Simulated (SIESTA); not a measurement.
## Several settings converged on a (001) slab of NaCl (cut from a parent of space group no. 225; 8 atoms in the cell)

```
NaCl
1.0
    4.00005     0.00000     0.00000
   -4.00005     4.00005     0.00000
    0.00000     0.00000    22.48541
Cl Na
4 4
Cartesian
 -2.00002   2.00002   9.82851
  0.00000   0.00000   7.00000
 -2.00002   2.00002  15.48541
  0.00000   0.00000  12.65690
  0.00000   0.00000   9.82851
 -2.00002   2.00002   7.00000
  0.00000   0.00000  15.48541
 -2.00002   2.00002  12.65690
```

Base method: GGA PBE, numerical atomic orbitals DZP, PseudoDojo PBE standard norm-conserving potentials (rewritten from UPF to PSML) run with SIESTA.

Base settings: XC.functional = GGA; XC.authors = PBE; potentials = PseudoDojo PBE standard; PAO.BasisSize = DZP; PAO.EnergyShift = 0.01 Ry; MeshCutoff = 350 Ry; kgrid.MonkhorstPack = 8 8 1; OccupationFunction = FD; ElectronicTemperature = 116.05 K; MaxSCFIterations = 150.

**The vacuum**

The mesh stays at the base's, so the ladder's end is converged at best in this setting alone.

Only quantities that move along the ladder and can be compared are tabulated; forces are left out, as grid noise moves with the cell.

| vacuum between outermost atoms (Å) | free energy less the last step's (meV/atom) | gap on the mesh (eV) |
|---|---|---|
| 3.0 | -79.07 | 5.043 |
| 4.0 | -41.04 | 4.775 |
| 5.0 | -14.76 | 4.587 |
| 6.0 | -2.29 | 4.648 |
| 7.0 | -0.20 | 4.860 |
| 8.0 | 0.13 | 4.998 |
| 10.0 | 0.15 | 5.015 |
| 12.0 | -0.02 | 5.015 |
| 14.0 | 0.04 | 5.015 |
| 17.0 | -0.34 | 5.015 |
| 20.0 | 0.09 | 5.015 |
| 25.0 | -0.24 | 5.015 |
| 30.0 | 0.00 | 5.015 |

Smallest vacuum between outermost atoms (Å) that holds the gap on the mesh within 0.02 eV of the last step, with all finer ones: 8.0; the step before is off by 0.15 eV.

Smallest vacuum between outermost atoms (Å) that holds the free energy within 0.5 meV/atom of the last step, with all finer ones: 7.0; the step before is off by 2.3 meV/atom.

**The cutoff of the real-space grid**

The k-mesh stays at the base's, so the ladder's end is converged at best in this setting alone.

Only quantities that move along the ladder and can be compared are tabulated.

```tsv
MeshCutoff	free energy less the last step's (meV/atom)	largest difference of a force vector from the last step's (eV/Å)
175 Ry (188 Ry used)	-10.63	0.126
210 Ry (249 Ry used)	-4.48	0.082
245 Ry (258 Ry used)	-3.74	0.092
298 Ry (345 Ry used)	-2.15	0.025
350 Ry (423 Ry used)	-1.02	0.047
420 Ry (423 Ry used)	-0.98	0.026
525 Ry (620 Ry used)	-0.18	0.006
700 Ry (777 Ry used)	0.00	0.000
```

Coarsest MeshCutoff that holds the free energy within 5 meV/atom of the last step, with all finer ones: 210 Ry (249 Ry used); the step before is off by 11 meV/atom.

Coarsest MeshCutoff that holds the forces within 0.02 eV/Å of the last step, with all finer ones: 525 Ry (620 Ry used); the step before is off by 0.026 eV/Å.

On the base run: the starting cell has typed, rounded lattice constants, without a prior relaxation at this level. The slab is cut from that crystal, and its faces are unrelaxed. Its lattice was rescaled by up to half a per cent. Spin polarisation is off, as suits a closed-shell insulator; a gap of a slab can lie between surface states. Values carry the incompleteness of an atom-centred basis.
